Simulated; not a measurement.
Start of a relaxation of Cd(Se,Te) alloy cell Cd8Se5Te3 (zinc blende start), prepared with a machine-learned potential:

```xyz
16
Lattice="0.0000 6.3664 6.3664 6.3664 0.0000 6.3664 6.3674 6.3674 -0.0010" Properties=species:S:1:pos:R:3 pbc="T T T"
Cd     0.0735     0.0735    -0.0871
Cd     3.1073     3.1073     0.0759
Cd     3.2703     0.0735     3.1097
Cd     6.3610     3.0284     3.1886
Cd     0.0735     3.2703     3.1097
Cd     3.0284     6.3610     3.1886
Cd     3.1901     3.1901     6.3595
Cd     6.3610     6.3610     6.5212
Se     1.5606     1.5606     1.6226
Te     4.8073     4.8073     1.5924
Se     4.7427     1.5941     4.8069
Te     7.9572     4.8073     4.7423
Se     1.5941     4.7427     4.8069
Te     4.8073     7.9572     4.7423
Se     4.7427     4.7427     7.9555
Se     7.9922     7.9922     7.9238
```

All values below come from PBE (plane waves to 420 eV, PAW). Spin–orbit coupling is left out. Its k-point mesh 4×4×4, Fermi–Dirac width 0.01 eV.

Held fixed: nothing of the cell; free forces relaxed under 0.03 eV/Å.

Question: What does it relax into, and how much energy is released?

Answer: The energy falls by 0.044 eV, and the end has space group R3m, which the start had and the run cannot lower.

```xyz
16
Lattice="0.0000 6.3591 6.3591 6.3591 0.0000 6.3591 6.3563 6.3563 0.0028" Properties=species:S:1:pos:R:3 pbc="T T T"
Cd     0.0584     0.0584    -0.0694
Cd     3.1134     3.1134     0.0662
Cd     3.2490     0.0584     3.1211
Cd     6.3549     3.0529     3.1837
Cd     0.0584     3.2490     3.1211
Cd     3.0529     6.3549     3.1837
Cd     3.1882     3.1882     6.3504
Cd     6.3549     6.3549     6.4857
Se     1.5729     1.5729     1.6066
Te     4.7812     4.7812     1.5936
Se     4.7600     1.5871     4.7786
Te     7.9450     4.7812     4.7574
Se     1.5871     4.7600     4.7786
Te     4.7812     7.9450     4.7574
Se     4.7600     4.7600     7.9515
Se     7.9593     7.9593     7.9384
```
